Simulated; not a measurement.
Start from a 16-atom supercell of AlP in the zinc blende structure (space group F-43m, No. 216; a = 5.479 Å) at its relaxed geometry.

The values are results of r2SCAN, no spin-orbit coupling, not measurements.

Before the change:

| Property | Result |
|---|---|
| Pressure | 0.0 GPa |
| Mean distance from the defect site to its nearest host atoms | 2.37 Å |

The change: a neutral Sb on a P site, atoms relaxed at fixed cell, starting from a slightly rattled geometry.

### Question
What does the calculation give for the pressure, largest displacement of a host atom from its site in the perfect cell and mean distance from the defect site to its nearest host atoms after the change?

### Answer
The pressure goes from zero to 4.4 GPa; the largest displacement of a host atom from its site in the perfect cell comes out as 0.14 Å; the mean distance from the defect site to its nearest host atoms grows by 0.143 Å (2.37 Å → 2.52 Å).

The magnetic state is the one reached from the starting moments; the real material's order can differ, and small cells can't hold many antiferromagnetic ones. In so small a cell the defect repeats every few ångströms: this is an ordered compound, not a dilute defect. Starting moments died away, wholly or in part, for Sb on a P site; another magnetic solution may exist. The defect cell is spin-polarised and ends with 0.0 μB.
